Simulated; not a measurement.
Functionals compared on the (11-20) surface of W2C in its 1x1 cell (cut with top plane 3 C, bottom plane 3 C), outermost plane spacing 0.87 Å in the ideal cut (one of several cuts of this face), with 3 C a cell over the bulk's ratio, in the program (plane waves, PAW). The structure was relaxed with PBE; the other rows are single points on it. Cutoff 420 eV.

Model: 39-atom slab, C15W24, 10.5 Å thick at the start (thin: gaps and levels are the slab's own), 8x4x1 mesh, Fermi-Dirac 0.1 eV, dipole correction, all atoms relaxed; start symmetry kept, larger cells not searched; no spin, no spin-orbit, no U. These notes are the PBE run's.

```json
[
 {"functional": "PBE", "work function of the top face (eV)": "5.63", "rough cost of the single point": "–"},
 {"functional": "LDA", "work function of the top face (eV)": "5.94", "rough cost of the single point": "around 7 core-minutes (rough)"},
 {"functional": "PBEsol", "work function of the top face (eV)": "5.71", "rough cost of the single point": "roughly 6 core-minutes"},
 {"functional": "RPBE", "work function of the top face (eV)": "5.50", "rough cost of the single point": "roughly 7 core-minutes"}
]
```

The program is a first-principles code.
